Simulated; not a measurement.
Base system: MgSe in the rock salt structure (space group Fm-3m, No. 225; a = 5.3913 Å). Axes: x, y, z lie along the cube axes.

Computed with LDA (PAW; 420 eV plane waves; no spin-orbit coupling).

One thing is altered: uniaxial strain ε_zz = +1.50 %, all other strain components held at zero, atoms relaxed at fixed cell.

**Question.** Predict the stress tensor and what it implies for the stiffness.

**Answer.** Stress of the strained cell less that of the base (GPa, compression positive):
```
  -0.52    0.00    0.00
   0.00   -0.52    0.00
   0.00    0.00   -1.86
```

Then −Δσ_ii/ε with ε = 0.0150 gives secant stiffness values (nonlinear terms included at this strain): C33 ≈ 124 GPa, C13 ≈ 35 GPa and C23 ≈ 35 GPa.

No phonon test of stability was made.
